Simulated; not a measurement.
## AlN under a change: uniaxial strain ε_yy = +1.36 %

The reference is AlN in the wurtzite structure (space group P6_3mc, No. 186; a = 3.130 Å, c = 5.017 Å). Axes: x lies along a and z along c of the hexagonal cell.

Now apply this change: uniaxial strain ε_yy = +1.36 %, all other strain components held at zero, atoms relaxed at fixed cell.

Computed with PBE, scalar-relativistic without spin-orbit coupling, earlier PAW set. Γ-centred 12×12×7 mesh, Fermi–Dirac width 0.05 eV.

| quantity | base | changed | shift |
|---|---|---|---|
| volume per atom | 10.64 Å³ | 10.79 Å³ | +0.145 Å³ |
| shortest interatomic distance | 1.902 Å | 1.911 Å | +0.0085 Å |
| energy relative to the base (free energy F) | 0 meV/atom | +2.3 meV/atom | +2.3 meV/atom |
| pressure (mean of the normal stresses, compression positive) | 0.00 GPa | -2.63 GPa | -2.63 GPa |
| band gap | 4.04 eV | 3.89 eV | -0.15 eV |
| gap character | direct at Γ | direct at Γ | – |
| electron mass (principal values) | 0.28, 0.30, 0.30 mₑ (at Γ) | 0.28, 0.29, 0.29 mₑ (at Γ) | – |
| valence-band top at Γ (three highest levels, from the VBM) | 0.00, -0.20, -0.20 eV | 0.00, -0.21, -0.29 eV | – |
| stress (xx, yy, zz, yz, xz, xy; compression positive) | – | (-1.64, -4.97, -1.28, 0.00, 0.00, 0.00) GPa | – |

Final structure:

```xyz
4
Lattice="3.1298 0.0000 0.0000 -1.5649 2.7473 0.0000 0.0000 0.0000 5.0173" Properties=species:S:1:pos:R:3 pbc="T T T"
Al     1.5649     0.9140     0.0196
Al     0.0000     1.8333     2.5282
N      1.5649     0.9087     3.1173
N      0.0000     1.8386     0.6086
```

Masses are band curvatures over ±0.01 Å⁻¹ around the edge. No phonon test of stability was made. Labels are those of the standard path for the cell's own space group.
